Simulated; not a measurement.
C (diamond, lowered to R-3m by the stress), PBE, rigid bands: Condition of this run: uniaxial stress along [111] of -11 GPa (compression positive) (the target of the relaxation). band gap 4.13 eV, N_c = 5.80e19 cm⁻³ and N_v = 3.00e19 cm⁻³ at 300 K, conductivity masses of 0.408 mₑ (electrons) and 0.490 mₑ (holes). Take k_BT = 0.02585 eV.

Question: Find the intrinsic carrier density and the intrinsic Fermi level.

Answer: n_i = √(N_c N_v) exp(−E_g/2k_BT) = 4.17e19 × exp(−79.88) = 8.5e-16 cm⁻³. The level lies (k_BT/2) ln(N_v/N_c) = -9 meV from mid-gap (positive towards the conduction band). Each 0.1 eV added to the gap lowers n_i by a factor of 6.9.

Question: What thermal injection velocity √(2k_BT/πm) limits a ballistic channel?

Answer: 8.42e6 cm/s for electrons and 7.69e6 cm/s for holes, a ratio of √(m_h/m_e) = 1.10, for dilute carriers.

Question: A film of it is 8 nm thick. Estimate the confinement energies in an infinite well.

Answer: ħ²π²/(2m t²) = 0.376 eV·nm²/(m/mₑ × t²) gives 14.4 meV for electrons and 12.0 meV for holes, so the gap would widen to about 4.16 eV. Finite barriers and nonparabolic bands lower this, and with several valleys or bands the heaviest mass along the normal sets the lowest level, not this average.

Rigid, parabolic bands with the computed gap; masses take one relaxation time for all states. Spin-orbit coupling is left out. Geometry: cell and atoms relaxed with PBEsol.
